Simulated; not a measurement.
**Antifluorite Li2S: band gap by level of theory**

No measured value is used here.

| level (code) | value (eV) |
|---|---|
| PBE | 3.39 (indirect) |
| r²SCAN | 3.88 (indirect) |
| PBE0 | 5.03 (indirect) |
| Hartree–Fock | ? |
| G0W0@r²SCAN | 5.48 (indirect) |

Fill in the missing entries.


- Hartree–Fock, value (eV): 10.45 (indirect)

Computed values are for a static lattice.  Values are at the measured cell. Cutoffs and k meshes differ between the levels. The program's density-functional and Hartree–Fock values are scalar-relativistic unless marked +SOC, with PAW data made under PBE.
